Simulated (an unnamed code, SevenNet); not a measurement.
For WBr₆ (R-3, No. 148; cell taken from a computed entry), the machine-learned potential SevenNet-l3i5 (trained on PBE and PBE+U data) gives:

| Property | Value |
|---|---|
| lattice constant a | 6.980 Å |
| lattice parameter c | 18.620 Å |

What does r²SCAN-D4 (plane waves, PAW; the unnamed code) give for the same quantities?


- lattice constant a: 6.451 Å (drops by 7.6 %)
- lattice parameter c: 17.639 Å (decreases by 5.3 %)

Changes are worked out from the printed values.

Unless a cell is named, each level is at its own relaxed cell (SevenNet-l3i5 37.41, r²SCAN-D4 30.27 Å³/atom).

Levels without +SOC leave out spin–orbit coupling, which shifts energies and cells of such heavy elements.

Caveats: the relaxation could not lower the start's symmetry, so the cell can be a saddle point above a distorted one (SevenNet-l3i5, r²SCAN-D4). The unnamed code's density-functional and Hartree–Fock values are scalar-relativistic unless marked +SOC, with PAW data made under PBE.
